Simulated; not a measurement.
Results of r²SCAN0 (plane waves, PAW) for AlCl3 (C2/m, No. 12).

Settings: plane-wave cutoff 520 eV, 4×4×4 k mesh, Fermi–Dirac smearing 0.01 eV, scalar-relativistic PAW data made under PBE.

Cell (measured lattice):

```cif
data_Al4Cl12
_chemical_formula_sum 'Cl12 Al4'
_space_group_name_H-M_alt 'C2/m'
_space_group_IT_number 12
_space_group_name_Hall '-C 2y'
_cell_length_a 5.91400
_cell_length_b 10.23400
_cell_length_c 6.14800
_cell_angle_alpha 90.000
_cell_angle_beta 108.250
_cell_angle_gamma 90.000
loop_
_atom_site_label
_atom_site_type_symbol
_atom_site_symmetry_multiplicity
_atom_site_Wyckoff_symbol
_atom_site_fract_x
_atom_site_fract_y
_atom_site_fract_z
_atom_site_occupancy
Cl1 Cl 8 j 0.25180 0.32131 0.22480 1
Cl2 Cl 4 i 0.21470 0.00000 0.22630 1
Al1 Al 4 g 0.00000 0.16620 0.00000 1
```
(The calculation used a cell of 8 atoms; values per cell refer to that cell.)

**Question.** Predict the band gap, smallest direct gap on the k points sampled and direct gap at Γ.

**Answer.** 
* **band gap**: 7.86 eV (on the SCF k mesh) (indirect)
* **smallest direct gap on the k points sampled**: 7.94 eV
* **direct gap at Γ**: 8.38 eV

Note: cell and atoms aren't relaxed at this level (largest force component 0.05 eV/Å, pressure 0.5 GPa).

Static lattice: no zero-point or thermal effects.

It cost around 9 core-minutes (rough) of CPU time.
